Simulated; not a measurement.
Polytypes of Ru

Each stacking of close-packed layers was relaxed in full (another structure type may lie lower); h and c name layers with hexagonal and cubic neighbours, and n counts the layers along c. The k-point meshes leave errors of the order of half a meV per atom in these differences.

Calculation: PBE (plane waves to 420 eV, PAW). Scalar-relativistic, without spin–orbit coupling; the runs are not spin-polarised.

```
polytype (h, c layers)  hexagonality (%)  space group  a (Å)  c/(n a)  E − E(3C), PBE (meV/atom)
----------------------  ----------------  -----------  -----  -------  -------------------------
8H (hccchccc)                         25     P6_3/mmc  2.704   0.8087                        -21
4H (hchc)                             50     P6_3/mmc  2.708   0.8038                        -32
12R (hcch)                            50         R-3m  2.712   0.8000                        -57
7H (hccchhh)                          57        P-3m1  2.711   0.8001                        -60
9R (hch)                              67         R-3m  2.717   0.7948                        -75
8H (hchhhhhc)                         75        P-6m2  2.717   0.7951                        -76
2H (hh)                              100     P6_3/mmc  2.722   0.7887                        [?]
```

### Question
Complete the blanks.

### Answer

- 2H (hh), E − E(3C), PBE (meV/atom): -113
